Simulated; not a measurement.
Energy of HfSi (space group No. 194) less that of HfSi (space group No. 62), by level of theory

The No. 194 phase is a hypothetical NiAs-type cell. No measured value is used here.

```csv
level (code),value (meV/atom)
PBE,373
PBEsol,?
PBE-D3(BJ),442
```

Task: Complete the blanks.

Result: 
- PBEsol, value (meV/atom): 437

Density-functional levels without +SOC have no spin–orbit coupling. Each level is taken at its own relaxed cell. The program's density-functional and Hartree–Fock values are scalar-relativistic unless marked +SOC, with PAW data made under PBE.
